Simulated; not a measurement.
# GePd2 (model structure, started from the Fe2P type, P-62m, No. 189, 9 atoms in the cell): properties by level of theory

| level (code) | equilibrium lattice constant a (Å) | lattice parameter c (Å) |
|---|---|---|
| PBE | 6.763 | 3.503 |
| PBEsol | 6.682 | 3.425 |
| PBE-D3(BJ) | 6.721 | 3.411 |

The program's density-functional and Hartree–Fock values are scalar-relativistic unless marked +SOC, with PAW data made under PBE.

Computed values are for the static lattice.

A model structure was made by putting elements into a prototype or built by hand; it is no filed structure, need not be a known phase, and can be a saddle point held by its symmetry.

The program is a code for electronic structure.
